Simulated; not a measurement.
Partial pair distribution functions of a relaxed model of amorphous germanium oxide (Ge18O36), broadened by 0.06 Å; density 3.44 g/cm³. Method: PBE, scalar-relativistic without spin-orbit coupling (plane waves to 420 eV, PAW).

It comes from a melt-quench run on a machine-learned potential (CHGNet), relaxed afterwards by DFT. O atoms were pushed apart under 1.9 Å during the dynamics, to hinder bonds among them. It is the lowest in DFT energy of 2 quenches. It is a model cell: composition and starting density were chosen by hand, and all elements were melted together. No dispersion term was used. Its density started from a set value of 3.71 and ended at 3.44 g/cm³. The quench (nominally 84 K/ps over its main leg) was far faster than any real one, so the model tends to hold more defects than a real film. A cell of this size samples the disorder only roughly. The volume was free in the relaxation, at fixed shape. Stress components on the final sampling reach 2.3 GPa.

| r (Å) | g Ge-O | g Ge-Ge | g O-O |
|---|---|---|---|
| 1.50 | 0.00 | 0.00 | 0.00 |
| 1.60 | 0.39 | 0.00 | 0.00 |
| 1.70 | 8.73 | 0.00 | 0.00 |
| 1.80 | 14.60 | 0.00 | 0.00 |
| 1.90 | 1.86 | 0.00 | 0.00 |
| 2.00 | 0.02 | 0.00 | 0.00 |
| 2.10 | 0.00 | 0.00 | 0.00 |
| 2.20 | 0.00 | 0.00 | 0.00 |
| 2.30 | 0.00 | 0.00 | 0.00 |
| 2.40 | 0.00 | 0.00 | 0.00 |
| 2.50 | 0.00 | 0.00 | 0.04 |
| 2.60 | 0.03 | 0.00 | 0.50 |
| 2.70 | 0.10 | 0.00 | 1.98 |
| 2.80 | 0.04 | 0.07 | 4.35 |
| 2.90 | 0.09 | 0.69 | 4.98 |
| 3.00 | 0.22 | 2.39 | 2.88 |
| 3.10 | 0.52 | 2.87 | 1.53 |
| 3.20 | 0.28 | 3.44 | 1.03 |
| 3.30 | 0.30 | 3.59 | 0.75 |
| 3.40 | 0.78 | 1.99 | 0.64 |
| 3.50 | 1.08 | 0.57 | 0.36 |
| 3.60 | 1.27 | 0.06 | 0.29 |
| 3.70 | 1.23 | 0.02 | 0.26 |
| 3.80 | 1.38 | 0.18 | 0.30 |
| 3.90 | 1.22 | 0.11 | 0.39 |
| 4.00 | 0.89 | 0.14 | 0.44 |
| 4.10 | 1.05 | 0.61 | 0.62 |
| 4.20 | 1.52 | 0.71 | 0.73 |
| 4.30 | 1.58 | 0.61 | 0.79 |
| 4.40 | 1.60 | 0.76 | 0.81 |
| 4.50 | 1.83 | 1.21 | 0.81 |
| 4.60 | 1.81 | 0.75 | 1.03 |
| 4.70 | 0.98 | 0.93 | 1.00 |
| 4.80 | 0.59 | 0.97 | 1.07 |

Within 2.04 Å each Ge has 4.00 O neighbours on average.
